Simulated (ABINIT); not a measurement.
**Converging the plane-wave cutoff: Tl (P-3m1, 2 atoms in the cell)**

```
CELL_PARAMETERS angstrom
      1.72481    -2.98746     0.00000
      1.72481     2.98746     0.00000
      0.00000     0.00000     5.50344
ATOMIC_POSITIONS crystal
  Tl 0.33333 0.66667 0.25909
  Tl 0.66667 0.33333 0.75000
```

Method: PBE, PAW (JTH v2.0 PBE PAW) (plane waves; ABINIT 10.0.3).

Base settings: pseudos = [Tl.GGA_PBE-JTH.xml]; ecut = 40 Ry; pawecutdg = 80 Ry; pawxcdev = 0; occopt = 7; tsmear = 0.00367493 Ha; ngkpt = 4 4 2; nshiftk = 1; shiftk = 0 0 0; potentials = JTH v2.0 PBE PAW.

Moved along: pawecutdg.

The second cell is the first with its lattice scaled by 0.98.

The mesh stays at the base's, so the ladder's end is converged at best in this setting alone.

Only quantities that move along the ladder and can be compared are tabulated.

The count of work is k-points × plane waves × bands × iterations; it is no time. Core times come from one kind of shared machine, to one figure; runs under 30 s give none.

The starting cell has typed, rounded lattice constants, without a prior relaxation at this level. Its lattice was rescaled by up to half a per cent. One atom was moved a little off its site on purpose. In the base run, with a pressure of about 5 GPa the cell is away from its equilibrium volume at this level. Without a gap this mesh is coarse (it stands for a supercell whose shortest vector is 11 Å).

```tsv
ecut	free energy less the last step's (meV/atom)	energy of the compressed cell less the first (meV/atom)	pressure (GPa)	largest difference of a force vector from the last step's (eV/Å)	count of work / last	core time / last (rough)
14 Ry	2613.87	62.79	-16.14	0.015	0.047	–
16 Ry	1753.13	95.61	-19.55	0.012	0.050	–
18 Ry	1040.69	78.60	-15.55	0.002	0.073	0.2
20 Ry	561.47	67.95	-8.17	0.007	0.074	–
22 Ry	306.71	76.84	-0.67	0.002	0.14	0.2
28 Ry	208.57	73.94	4.93	0.001	0.11	0.2
36 Ry	73.77	72.91	3.47	0.001	0.19	0.3
40 Ry	40.46	74.38	4.98	0.000	0.19	0.2
48 Ry	33.48	74.35	5.08	0.001	0.32	0.4
60 Ry	8.28	74.35	5.31	0.000	0.44	0.4
96 Ry	0.00	74.40	5.40	0.000	1.0	1
```

Coarsest ecut that holds the pressure within 1 GPa of the last step, with all finer ones: 40 Ry, at 0.19 of the last step's count of work and about 0.2 of the last step's time; the step before is off by 1.9 GPa.

Coarsest ecut that holds the energy of the compressed cell less the first within 0.5 meV/atom of the last step, with all finer ones: 40 Ry, at 0.19 of the last step's count of work and about 0.2 of the last step's time; the step before is off by 1.5 meV/atom.

Coarsest ecut that holds the forces within 0.005 eV/Å of the last step, with all finer ones: 22 Ry, at 0.14 of the last step's count of work and about 0.2 of the last step's time; the step before is off by 0.007 eV/Å.

At the lowest cutoff the pressure lies 21.5 GPa under the last step's, the usual sign of Pulay stress in an incomplete plane-wave basis.
